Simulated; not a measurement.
A periodic model of liquid or glassy (it is in mid-quench) In9Ga9Zn9O36H2: The frame is taken from the quench, at a set temperature of 1667 K (mean kinetic temperature of the ramp that ends there 1934 K), run with the CHGNet potential and a short-range wall. O atoms were pushed apart under 1.9 Å during the dynamics, to hinder bonds among them. The volume is set by the preparation, not predicted. It is a model cell: composition and starting density were chosen by hand, and all elements were melted together. Formal charges leave 2 electrons over. The stretch lasted under a few ps.

```yaml
crystal:
  lattice:
    - [9.30303, 0.00000, 0.00000]
    - [0.00000, 9.30303, 0.00000]
    - [0.00000, 0.00000, 9.30303]
  atoms:
    - { symbol: In, position: [0.79230, 0.65692, 0.22861] }
    - { symbol: In, position: [0.53008, 0.50734, 0.79728] }
    - { symbol: In, position: [0.07184, 0.14115, 0.06189] }
    - { symbol: In, position: [0.21292, 0.89061, 0.25177] }
    - { symbol: In, position: [0.66497, 0.13420, 0.87265] }
    - { symbol: In, position: [0.10048, 0.51100, 0.38843] }
    - { symbol: In, position: [0.07917, 0.67491, 0.75909] }
    - { symbol: In, position: [0.79081, 0.79222, 0.90181] }
    - { symbol: In, position: [0.50160, 0.42803, 0.40283] }
    - { symbol: Ga, position: [0.05012, 0.16025, 0.42723] }
    - { symbol: Ga, position: [0.97850, 0.44465, 0.01682] }
    - { symbol: Ga, position: [0.48768, 0.04770, 0.54954] }
    - { symbol: Ga, position: [0.71988, 0.27192, 0.14966] }
    - { symbol: Ga, position: [0.95052, 0.83181, 0.48570] }
    - { symbol: Ga, position: [0.50291, 0.77886, 0.25579] }
    - { symbol: Ga, position: [0.65659, 0.78354, 0.56042] }
    - { symbol: Ga, position: [0.23814, 0.02377, 0.74651] }
    - { symbol: Ga, position: [0.26304, 0.33919, 0.63753] }
    - { symbol: Zn, position: [0.72828, 0.17008, 0.52674] }
    - { symbol: Zn, position: [0.38131, 0.79752, 0.83812] }
    - { symbol: Zn, position: [0.35266, 0.55624, 0.10648] }
    - { symbol: Zn, position: [0.97988, 0.09191, 0.75821] }
    - { symbol: Zn, position: [0.82645, 0.98697, 0.21425] }
    - { symbol: Zn, position: [0.41188, 0.30637, 0.95225] }
    - { symbol: Zn, position: [0.88373, 0.42541, 0.65685] }
    - { symbol: Zn, position: [0.34134, 0.69066, 0.48778] }
    - { symbol: Zn, position: [0.45420, 0.15490, 0.20233] }
    - { symbol: O, position: [0.86974, 0.74402, 0.66339] }
    - { symbol: O, position: [0.90482, 0.17568, 0.18402] }
    - { symbol: O, position: [0.40348, 0.21010, 0.53311] }
    - { symbol: O, position: [0.82093, 0.43052, 0.16103] }
    - { symbol: O, position: [0.26706, 0.77686, 0.65189] }
    - { symbol: O, position: [0.61194, 0.32770, 0.94685] }
    - { symbol: O, position: [0.32648, 0.69014, 0.26070] }
    - { symbol: O, position: [0.11765, 0.50508, 0.14252] }
    - { symbol: O, position: [0.18837, 0.12586, 0.30199] }
    - { symbol: O, position: [0.09182, 0.75695, 0.38607] }
    - { symbol: O, position: [0.62245, 0.10425, 0.09788] }
    - { symbol: O, position: [0.12028, 0.18906, 0.62834] }
    - { symbol: O, position: [0.36954, 0.32495, 0.16151] }
    - { symbol: O, position: [0.95153, 0.34038, 0.45155] }
    - { symbol: O, position: [0.54559, 0.56138, 0.23934] }
    - { symbol: O, position: [0.07364, 0.49820, 0.62835] }
    - { symbol: O, position: [0.58991, 0.77219, 0.80809] }
    - { symbol: O, position: [0.86034, 0.00129, 0.89062] }
    - { symbol: O, position: [0.35431, 0.38662, 0.78842] }
    - { symbol: O, position: [0.34873, 0.63983, 0.94422] }
    - { symbol: O, position: [0.40399, 0.93686, 0.18670] }
    - { symbol: O, position: [0.69396, 0.81366, 0.13072] }
    - { symbol: O, position: [0.30444, 0.45495, 0.47224] }
    - { symbol: O, position: [0.90593, 0.60222, 0.86865] }
    - { symbol: O, position: [0.49588, 0.85674, 0.45185] }
    - { symbol: O, position: [0.75996, 0.81573, 0.39848] }
    - { symbol: O, position: [0.62464, 0.25572, 0.35291] }
    - { symbol: O, position: [0.65044, 0.00228, 0.61164] }
    - { symbol: O, position: [0.97315, 0.00908, 0.54641] }
    - { symbol: O, position: [0.99873, 0.86841, 0.16968] }
    - { symbol: O, position: [0.81676, 0.25103, 0.70674] }
    - { symbol: O, position: [0.11326, 0.90416, 0.89336] }
    - { symbol: O, position: [0.04774, 0.30126, 0.89232] }
    - { symbol: O, position: [0.43183, 0.05199, 0.76265] }
    - { symbol: O, position: [0.80379, 0.54824, 0.44578] }
    - { symbol: O, position: [0.53363, 0.58650, 0.58114] }
    - { symbol: H, position: [0.71261, 0.57485, 0.49056] }
    - { symbol: H, position: [0.04365, 0.85784, 0.04655] }
```

Computed with PBE, scalar-relativistic without spin-orbit coupling (plane waves to 420 eV, PAW). Sampling: the zone centre alone; Fermi-Dirac width 0.1 eV; no spin polarisation.

Task: What static pressure (without the ions' kinetic part) does the frame have on this sampling and cutoff?

Result: 8.27 GPa

Task: List the forces that the calculation returns.

Result: 
```json
[
 {"atom": "In1", "Fx": "0.46", "Fy": "-4.08", "Fz": "1.85"},
 {"atom": "In2", "Fx": "1.91", "Fy": "3.58", "Fz": "-0.07"},
 {"atom": "In3", "Fx": "2.09", "Fy": "0.00", "Fz": "-1.01"},
 {"atom": "In4", "Fx": "-2.22", "Fy": "-0.14", "Fz": "0.57"},
 {"atom": "In5", "Fx": "1.11", "Fy": "-2.61", "Fz": "-2.26"},
 {"atom": "In6", "Fx": "-1.30", "Fy": "-0.39", "Fz": "-1.31"},
 {"atom": "In7", "Fx": "1.60", "Fy": "1.36", "Fz": "-0.55"},
 {"atom": "In8", "Fx": "-0.79", "Fy": "-0.01", "Fz": "-0.59"},
 {"atom": "In9", "Fx": "1.24", "Fy": "-1.04", "Fz": "-0.24"},
 {"atom": "Ga10", "Fx": "-1.46", "Fy": "1.71", "Fz": "1.66"},
 {"atom": "Ga11", "Fx": "-0.41", "Fy": "1.05", "Fz": "0.13"},
 {"atom": "Ga12", "Fx": "-3.85", "Fy": "-1.17", "Fz": "-0.71"},
 {"atom": "Ga13", "Fx": "-0.60", "Fy": "-0.13", "Fz": "1.69"},
 {"atom": "Ga14", "Fx": "-2.35", "Fy": "-1.44", "Fz": "1.81"},
 {"atom": "Ga15", "Fx": "1.77", "Fy": "0.09", "Fz": "-1.03"},
 {"atom": "Ga16", "Fx": "-0.20", "Fy": "0.01", "Fz": "3.25"},
 {"atom": "Ga17", "Fx": "-0.67", "Fy": "-0.79", "Fz": "-0.12"},
 {"atom": "Ga18", "Fx": "-2.46", "Fy": "-1.07", "Fz": "-3.25"},
 {"atom": "Zn19", "Fx": "1.79", "Fy": "1.63", "Fz": "-0.67"},
 {"atom": "Zn20", "Fx": "0.96", "Fy": "1.18", "Fz": "-0.61"},
 {"atom": "Zn21", "Fx": "-0.68", "Fy": "-2.75", "Fz": "3.34"},
 {"atom": "Zn22", "Fx": "-1.11", "Fy": "1.07", "Fz": "-1.06"},
 {"atom": "Zn23", "Fx": "-1.58", "Fy": "-0.93", "Fz": "-0.54"},
 {"atom": "Zn24", "Fx": "-2.14", "Fy": "-1.46", "Fz": "3.53"},
 {"atom": "Zn25", "Fx": "0.86", "Fy": "1.01", "Fz": "-1.28"},
 {"atom": "Zn26", "Fx": "0.13", "Fy": "-0.42", "Fz": "-0.14"},
 {"atom": "Zn27", "Fx": "-0.76", "Fy": "-2.09", "Fz": "1.10"},
 {"atom": "O28", "Fx": "-0.28", "Fy": "1.52", "Fz": "-1.50"},
 {"atom": "O29", "Fx": "-1.71", "Fy": "-0.76", "Fz": "1.38"},
 {"atom": "O30", "Fx": "-0.81", "Fy": "2.03", "Fz": "-0.62"},
 {"atom": "O31", "Fx": "1.60", "Fy": "2.86", "Fz": "-1.60"},
 {"atom": "O32", "Fx": "-1.07", "Fy": "1.41", "Fz": "1.79"},
 {"atom": "O33", "Fx": "0.71", "Fy": "2.80", "Fz": "-0.52"},
 {"atom": "O34", "Fx": "-1.78", "Fy": "0.06", "Fz": "1.89"},
 {"atom": "O35", "Fx": "-0.22", "Fy": "0.27", "Fz": "0.97"},
 {"atom": "O36", "Fx": "0.29", "Fy": "-1.35", "Fz": "-1.75"},
 {"atom": "O37", "Fx": "0.57", "Fy": "-2.02", "Fz": "1.06"},
 {"atom": "O38", "Fx": "1.53", "Fy": "-0.51", "Fz": "-0.31"},
 {"atom": "O39", "Fx": "2.94", "Fy": "-0.10", "Fz": "1.53"},
 {"atom": "O40", "Fx": "-0.52", "Fy": "1.11", "Fz": "-1.62"},
 {"atom": "O41", "Fx": "1.32", "Fy": "-2.31", "Fz": "-1.20"},
 {"atom": "O42", "Fx": "2.00", "Fy": "1.90", "Fz": "-0.94"},
 {"atom": "O43", "Fx": "1.44", "Fy": "0.22", "Fz": "0.39"},
 {"atom": "O44", "Fx": "0.23", "Fy": "-1.00", "Fz": "-0.94"},
 {"atom": "O45", "Fx": "-1.64", "Fy": "0.96", "Fz": "0.89"},
 {"atom": "O46", "Fx": "-0.30", "Fy": "0.33", "Fz": "0.72"},
 {"atom": "O47", "Fx": "0.08", "Fy": "-0.10", "Fz": "-3.32"},
 {"atom": "O48", "Fx": "1.88", "Fy": "2.54", "Fz": "-1.32"},
 {"atom": "O49", "Fx": "-0.67", "Fy": "1.38", "Fz": "-1.58"},
 {"atom": "O50", "Fx": "-2.25", "Fy": "0.97", "Fz": "0.52"},
 {"atom": "O51", "Fx": "-0.16", "Fy": "-2.48", "Fz": "3.33"},
 {"atom": "O52", "Fx": "-1.28", "Fy": "-0.14", "Fz": "0.02"},
 {"atom": "O53", "Fx": "2.04", "Fy": "1.49", "Fz": "-1.52"},
 {"atom": "O54", "Fx": "1.29", "Fy": "-1.35", "Fz": "-0.64"},
 {"atom": "O55", "Fx": "4.60", "Fy": "-1.11", "Fz": "1.86"},
 {"atom": "O56", "Fx": "-0.62", "Fy": "1.24", "Fz": "-0.92"},
 {"atom": "O57", "Fx": "1.21", "Fy": "-0.27", "Fz": "-4.46"},
 {"atom": "O58", "Fx": "-2.16", "Fy": "-1.79", "Fz": "0.38"},
 {"atom": "O59", "Fx": "1.57", "Fy": "0.67", "Fz": "-0.52"},
 {"atom": "O60", "Fx": "-0.06", "Fy": "-0.71", "Fz": "1.55"},
 {"atom": "O61", "Fx": "-0.85", "Fy": "-0.58", "Fz": "1.38"},
 {"atom": "O62", "Fx": "-0.08", "Fy": "-0.22", "Fz": "-0.14"},
 {"atom": "O63", "Fx": "1.05", "Fy": "0.26", "Fz": "-0.12"},
 {"atom": "H64", "Fx": "0.04", "Fy": "-0.05", "Fz": "-0.01"},
 {"atom": "H65", "Fx": "-1.26", "Fy": "0.68", "Fz": "2.39"}
]
```
(forces in eV/Å)
